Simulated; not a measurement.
Structures of equal composition on the (000-1) surface of 4H silicon carbide (C plane on top): (√3x√3)R30° Ag adatom at H3; (√3x√3)R30° Ag adatom at T4. The slabs share one bottom face, and each structure is named by its start. These are constructed structures in small cells; real faces may alloy, dewet or reconstruct in larger ones, and not all known structures of the face are among them. Slabs of about 11 Å with all that they carry, Fermi-Dirac smearing of 0.025 eV. Bottom of the slabs: H caps. Relaxed from the named starts with such symmetry as they have, on meshes of like density; energies extrapolated to zero smearing; no spin-orbit coupling, no U. Spin-polarised runs, if any, are marked in brackets, and their order is one that fits the cell; the others ran without spin. Where a second, spin-polarised start was run, the lower counts.

Host crystal: 4H silicon carbide, with a band gap (PBE, scalar-relativistic without spin-orbit coupling).

Method: PBE (plane waves to 420 eV, PAW).

Rank these by energy per 1x1 cell (lowest first), as PBE gives it.

(√3x√3)R30° Ag adatom at H3 (0.000 eV, no gap over 0.04 eV on the mesh), (√3x√3)R30° Ag adatom at T4 (0.036 eV, no gap over 0.04 eV on the mesh)
